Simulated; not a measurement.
The reference is CsPbF3 in the cubic perovskite structure (space group Pm-3m, No. 221; a = 4.814 Å). Axes: x, y, z lie along the cube axes.

It is then changed as follows: a pure shear with ε_yz = ε_zy = 0.0191; the atoms relax in the strained cell.

Levels (PAW): PBEsol (420 eV, without spin-orbit coupling); PBEsol+SOC (420 eV, with spin-orbit coupling).

The geometry is relaxed with PBEsol.

- PBEsol band gap = 2.50 eV
- PBEsol gap character = direct at T
- PBEsol pressure = 0.01 GPa

What does PBEsol+SOC give at this geometry for the band gap, gap character and pressure?

The band gap drops by 0.97 eV, from 2.50 eV to 1.53 eV; the gap character is still direct at T; the pressure shrinks by 0.11 GPa (0.01 GPa → -0.10 GPa).

Single points use the geometry relaxed with PBEsol. Differences between runs with and without spin-orbit coupling are approximate. With Pb present, leaving out spin-orbit coupling can change the band edges. Stability against distortions was not tested. Many cubic perovskites are stable only at high temperature; tilts and polar distortions were not tested. k-point labels follow each cell's own Brillouin zone.
